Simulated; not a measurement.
Base system: Rh in the fcc (Cu type) structure (space group Fm-3m, No. 225; a = 3.8322 Å; relaxed with 0.1 eV smearing). Axes: x, y, z lie along the cube axes.

Method: PBE/PAW, no SOC, earlier PAW set.

A first run, uniaxial strain ε_zz = −1.27 %, gives secant values C11 ≈ 420 GPa and C12 ≈ 190 GPa from its stress. A second run applies biaxial strain +1.29 %, plane normal [001], relaxed out of plane.

What does linear elasticity predict for −ε⊥/ε∥ in the second run, and what does the run give?

Linear elasticity: 2 C12/C11 = 0.90. The run gives 0.88; any difference comes from nonlinear terms at these strains and numerical noise.

No phonon test of stability was made. The final runs are not spin-polarised.
